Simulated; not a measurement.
The parent structure is LiTaO3 (space group R3c, No. 161).

```xyz
10
Lattice="2.5955 1.4985 4.6381 -2.5955 1.4985 4.6381 0.0000 -2.9970 4.6381" Properties=species:S:1:pos:R:3 pbc="T T T"
Li     0.0000     0.0000     9.8222
Li     0.0000     0.0000     2.8650
Ta     0.0000     0.0000    13.7462
Ta     0.0000     0.0000     6.7891
O     -0.6315     1.4570     8.1440
O      1.5775    -0.1817     8.1440
O     -0.9461    -1.2754     8.1440
O      1.0179     1.3169     5.8249
O      0.6315    -1.5400     5.8249
O     -1.6494     0.2231     5.8249
```

Cartesian axes are those of the cell as printed.

Method: PBE (plane waves to 420 eV, PAW, scalar-relativistic without spin-orbit coupling), earlier PAW set.

Base values:

Pressure: 0.00 GPa
Shortest interatomic distance: 1.924 Å

The change: a pure shear with ε_yz = ε_zy = -0.0395; the atoms relax in the strained cell.

Problem. How does this affect the energy relative to the base?

Solution. The energy rises by 19 meV/atom.

Problem. What happens to the pressure?

Solution. The pressure (mean of the normal stresses, compression positive) goes from zero to 1.05 GPa.

Problem. Estimate the effect on the shortest interatomic distance.

Solution. The shortest interatomic distance falls by 0.0294 Å, from 1.924 Å to 1.894 Å.

Problem. What happens to the largest internal atomic displacement?

Solution. The largest internal atomic displacement comes out as 0.076 Å.

Whether these cells are dynamically stable was not tested.

The program is a first-principles code.
